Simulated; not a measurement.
```xyz
5
Lattice="5.8417 0.0000 0.0000 0.0000 5.8417 0.0000 0.0000 0.0000 5.5637" Properties=species:S:1:pos:R:3 pbc="T T T"
Cs     0.0000     0.0000     0.0000
Pb     2.9209     2.9209     2.7819
Cl     0.0000     2.9209     2.7819
Cl     2.9209     0.0000     2.7819
Cl     2.9209     2.9209     0.0000
```

Computed with PBEsol with spin-orbit coupling, rigid bands (plane waves, PAW). Condition of this run: biaxial stress xx = yy = -2 GPa (compression positive) (the target of the relaxation). How the cell was made: cell and atoms relaxed with PBEsol, then loaded as said. The five-atom cell has no octahedral tilts, which CsPbCl₃ shows at lower temperatures and which change the gap and masses.

### Question
Predict the conductivity mass (n e² τ/σ) of dilute electrons at 300 K, by direction if it differs.

### Answer
0.20 mₑ.

### Question
What conductivity effective mass do dilute holes have at 300 K?

### Answer
0.22 (x), 0.22 (y), 0.151 (z) mₑ.

### Question
And the band gap?

### Answer
0.85 eV at this level; semilocal functionals usually fall short of the measured gap.

Rigid bands, one relaxation time for all states, no polarons.
